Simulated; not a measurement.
Consider a 24-atom cell of (Ba,Sr)Si2 started in the BaSi2 type structure, site fractions Ba 0.500, Sr 0.500, short-range order +0.67 among the nearest mixed sites of the first mixed sublattice (0 is random, a negative value favours unlike neighbours), space group Pmc2_1 at the end, an ordered arrangement that its symmetry holds. Its start:

```
CELL_PARAMETERS angstrom
      0.00000    -6.57397     0.00000
     -8.79874     0.00000     0.00000
      0.00000     0.00000   -11.30468
ATOMIC_POSITIONS crystal
  Sr 0.75000 0.15741 0.09528
  Ba 0.25000 0.82153 0.91448
  Ba 0.25000 0.32153 0.58552
  Sr 0.75000 0.65741 0.40472
  Ba 0.75000 0.98712 0.68493
  Sr 0.25000 0.02253 0.30479
  Sr 0.25000 0.52253 0.19521
  Ba 0.75000 0.48712 0.81507
  Si 0.43313 0.18980 0.86833
  Si 0.56607 0.81078 0.16425
  Si 0.56607 0.31078 0.33575
  Si 0.43313 0.68980 0.63167
  Si 0.06687 0.68980 0.63167
  Si 0.93393 0.31078 0.33575
  Si 0.93393 0.81078 0.16425
  Si 0.06687 0.18980 0.86833
  Si 0.25000 0.70262 0.44728
  Si 0.75000 0.30624 0.52006
  Si 0.75000 0.80624 0.97994
  Si 0.25000 0.20262 0.05272
  Si 0.25000 0.91820 0.58118
  Si 0.75000 0.08319 0.39064
  Si 0.75000 0.58319 0.10936
  Si 0.25000 0.41820 0.91882
```

Methods: PBE (plane waves to 420 eV, PAW); HSE06 (plane waves to 420 eV, PAW). Geometries and values that name no level are of the first. No spin–orbit coupling; PBE gaps are too small against experiment. Its k-point mesh 3×3×2, Fermi–Dirac width 0.01 eV. HSE06 ran on meshes of its own (3×2×2); its edges and gaps are taken over the mesh and over extra points off it, mostly where PBE has its edges.

Task: Predict the alloy's volume, bond lengths and gap.

Result: 
* **volume per atom**: 27.53 Å³
* **Ba–Si bonds (within 1.22 times the sum of covalent radii)**: 3.484 Å on average, from 3.355 to 3.742 (40)
* **Si–Sr bonds (within 1.22 times the sum of covalent radii)**: 3.365 Å on average, from 3.249 to 3.529 (38)
* **PBE gap over the mesh and listed points off it**: 0.66 eV
* **HSE06 gap (3×2×2 mesh)**: 1.09 eV
